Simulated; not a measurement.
Start of a relaxation of AlN-ML on SiC-ML (both sheets flat at the start, Al right above Si and N above the centre of the SiC hexagon; SiC-ML and AlN-ML a predicted or substrate-bound sheet, here free; layers strained to one cell):

```xyz
4
Lattice="3.0912 0.0000 0.0000 -1.5456 2.6771 0.0000 0.0000 0.0000 21.3500" Properties=species:S:1:pos:R:3 pbc="T T T"
Si     0.0000     1.7847     9.0000
C      1.5456     0.8924     9.0000
Al     0.0000     1.7847    12.3500
N      0.0000     0.0000    12.3500
```

Computed with PBE (plane waves to 420 eV, PAW). Spin–orbit coupling is left out. Its k-point mesh 12×12×1, Fermi–Dirac width 0.01 eV. A dipole correction is on.

Without a dispersion term the force test is met over a range of spacings. Held fixed: the whole cell; free forces relaxed under 0.012 eV/Å.

Task: What does it relax into, and how much energy is released?

Result: The energy falls by 0.052 eV, and the end has space group P3m1, which the start had and the run cannot lower; the largest move of an atom within the cell is 0.445 Å (N4).

```xyz
4
Lattice="3.0912 0.0000 0.0000 -1.5456 2.6771 0.0000 0.0000 0.0000 21.3500" Properties=species:S:1:pos:R:3 pbc="T T T"
Si     0.0000     1.7847     8.5586
C      1.5456     0.8924     8.5550
Al     0.0000     1.7847    12.7911
N      0.0000     0.0000    12.7953
```
